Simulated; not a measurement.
## KTaO3: response to strain

Take KTaO$_{3}$ in the cubic perovskite structure (space group Pm-3m, No. 221; a = 3.952 Å) as the base. Axes: x, y, z lie along the cube axes.

Strains are applied to the cell; under biaxial strain the out-of-plane vector relaxes. The strained cells keep the symmetry P4/mmm, which holds every atom at its centrosymmetric site, so Ta can't move off-centre.

Computed with LDA (plane waves to 420 eV, PAW, scalar-relativistic without spin-orbit coupling).

Candidates:
(a) biaxial strain +0.60 %, plane normal [001], relaxed out of plane
(b) biaxial strain +2.40 %, plane normal [001], relaxed out of plane
(c) biaxial strain +3.00 %, plane normal [001], relaxed out of plane
(d) biaxial strain +1.20 %, plane normal [001], relaxed out of plane
(e) biaxial strain +1.80 %, plane normal [001], relaxed out of plane

Base values:

| Item | Value |
|---|---|
| Band gap | 2.13 eV |

Problem. Order them by band gap, highest first.

Solution. (a) biaxial strain +0.60 %, plane normal [001], relaxed out of plane (2.09 eV), (d) biaxial strain +1.20 %, plane normal [001], relaxed out of plane (2.06 eV), (e) biaxial strain +1.80 %, plane normal [001], relaxed out of plane (2.02 eV), (b) biaxial strain +2.40 %, plane normal [001], relaxed out of plane (1.99 eV), (c) biaxial strain +3.00 %, plane normal [001], relaxed out of plane (1.95 eV)

Spin-orbit coupling, missing from the scalar runs, can matter with Ta. Whether these cells are dynamically stable was not tested. In-plane tension favours polar off-centring of Ta, which would change the gaps; the order holds for the non-polar cells.

The program is a quantum-chemistry and plane-wave code.
